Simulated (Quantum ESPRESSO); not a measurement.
Input and output of a self-consistent single point for Ba3SnS4 (Pm-3m, 8 atoms in the cell) (Quantum ESPRESSO).

Level of theory: PBEsol, PseudoDojo standard norm-conserving (PBESOL) pseudopotentials (plane waves; Quantum ESPRESSO).

The change in words: lattice scaled by 1.03; ecutwfc: 75 Ry → 45 Ry. Reference geometry:
```yaml
crystal:
  lattice:
    - [6.33258, 0.00000, 0.00000]
    - [0.00000, 6.33258, 0.00000]
    - [0.00000, 0.00000, 6.33258]
  atoms:
    - { symbol: Ba, position: [0.00000, 0.00000, 0.50000] }
    - { symbol: Ba, position: [0.50000, 0.00000, 0.00000] }
    - { symbol: Ba, position: [0.00000, 0.50000, 0.00000] }
    - { symbol: Sn, position: [0.50000, 0.50000, 0.50000] }
    - { symbol: S, position: [0.00000, 0.00000, 0.00000] }
    - { symbol: S, position: [0.50000, 0.50000, 0.00000] }
    - { symbol: S, position: [0.00000, 0.50000, 0.50000] }
    - { symbol: S, position: [0.50000, 0.00000, 0.50000] }
```

Reference input (self-consistent single point, DFT, PBEsol, plane waves, PseudoDojo standard norm-conserving (PBESOL) pseudopotentials): ecutwfc = 75 Ry; occupations = fixed; potentials = {Ba: Ba.upf, Sn: Sn.upf, S: S.upf}; K_POINTS = automatic 3 3 3 0 0 0; nbnd = 38; conv_thr = 1e-11 Ry; mixing_beta = 0.5. This run's input differs from it in these lines:

```diff
@@ -10,6 +10,6 @@
  ibrav = 0,
- celldm(1) = 11.9668418623,
+ celldm(1) = 12.3258463623,
  nat = 8,
  ntyp = 3,
- ecutwfc = 75,
+ ecutwfc = 45,
  occupations = 'fixed',
```

Output (repeated stretches shortened):

```
     Self-consistent Calculation

     iteration #  1     ecut=    45.00 Ry     beta= 0.50

     negative rho (up, down):  6.082E-06 0.000E+00

     total energy              =    -413.82736920 Ry
     estimated scf accuracy    <       0.79795762 Ry

     iteration #  2     ecut=    45.00 Ry     beta= 0.50

     negative rho (up, down):  3.298E-06 0.000E+00

     total energy              =    -414.10990279 Ry
     estimated scf accuracy    <       0.22961464 Ry

     iteration #  3     ecut=    45.00 Ry     beta= 0.50

     total energy              =    -414.14534542 Ry
     estimated scf accuracy    <       0.01259493 Ry

   [... 9 blocks of this kind left out ...]

     iteration # 13     ecut=    45.00 Ry     beta= 0.50

     total energy              =    -414.15249984 Ry
     estimated scf accuracy    <          3.7E-11 Ry

     iteration # 14     ecut=    45.00 Ry     beta= 0.50
     End of self-consistent calculation

     highest occupied, lowest unoccupied level (ev):     4.7193    7.2231

!    total energy              =    -414.15249984 Ry
     estimated scf accuracy    <          3.8E-12 Ry

     convergence has been achieved in  14 iterations

     Forces acting on atoms (cartesian axes, Ry/au):

     atom    1 type  1   force =     0.00000000    0.00000000    0.00000000
   [... zero for the other atoms too ...]

     Total force =     0.000000     Total SCF correction =     0.000000

          total   stress  (Ry/bohr**3)                   (kbar)     P=     -186.51
  -0.00126784   0.00000000   0.00000000         -186.51        0.00        0.00
   0.00000000  -0.00126784   0.00000000            0.00     -186.51        0.00
   0.00000000   0.00000000  -0.00126784            0.00        0.00     -186.51

   JOB DONE.
```

The run converged in 14 iterations. Against the reference run the free energy goes up by 520 meV/atom, the pressure goes from -2.75 to -18.65 GPa and the gap on the mesh goes from 2.470 to 2.504 eV. These differences mix the stretch with the change of cutoff: 45 Ry is too low for these potentials, so much of the energy rise is basis-set error and much of the pressure change is Pulay stress, not the material's response to strain.

The starting cell comes from a database of computed structures (which also holds hypothetical and non-ambient phases and stackings), without a prior relaxation at this level. For this run, on top of that: lattice scaled by 1.03.

Cost on one core of a shared machine: roughly 40 s.
